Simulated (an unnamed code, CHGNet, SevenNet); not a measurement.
## How the lattice constant a of TaN (P-6m2, No. 187, 2 atoms in the cell; start COD 1538016; the formula has other measured phases) moves with the method

No measured value is used here.

```tsv
level (code)	value (Å)
CHGNet 0.3.0	2.937
SevenNet-0	2.953
SevenNet-l3i5	2.954
LDA (unnamed code)	2.907
PBE (unnamed code)	___
PBE-D3(BJ) (unnamed code)	2.928
r²SCAN+rVV10 (unnamed code)	___
```

Question: Some entries are withheld; supply them.

Answer: 
- PBE (unnamed code), value (Å): 2.950
- r²SCAN+rVV10 (unnamed code), value (Å): 2.930

Density-functional levels without +SOC have no spin–orbit coupling. CHGNet 0.3.0, SevenNet-0, SevenNet-l3i5, LDA, PBE, PBE-D3(BJ), r²SCAN+rVV10: the relaxation could not lower the start's symmetry, so the cell can be a saddle point above a distorted one. Cutoffs differ between the levels. The unnamed code's density-functional and Hartree–Fock values are scalar-relativistic unless marked +SOC, with PAW data made under PBE.

Machine-learned potentials (CHGNet 0.3.0, SevenNet-0, SevenNet-l3i5) are trained on DFT data: a solid inside that data is no test of them.
